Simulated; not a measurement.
## A computed series for KI: response to strain

Base system: KI in the rock salt structure (space group Fm-3m, No. 225; a = 7.006 Å). Axes: x, y, z lie along the cube axes.

Strains are applied to the cell and any free atomic positions relax.

Level of theory: PBEsol/PAW, scalar-relativistic without spin-orbit coupling.

Notes on the quantities. energy relative to the base: free energy F.

```csv
uniaxial strain ε_zz (%),energy relative to the base (meV/atom)
0,0.0
0.5,0.1
1,0.4
1.5,?
2,1.4
2.5,2.2
3,3.0
```

**Question.** Fit ΔE = Aε² + Bε³ (ε in %) to the rows shown and predict the withheld row.

**Answer.** Least squares on the printed values gives A = 0.407 and B = -0.024 meV/atom (largest residual 0.0 meV/atom); this predicts 0.8 meV/atom, and the run gives 0.8 meV/atom, in agreement.

No phonon test of stability was made.
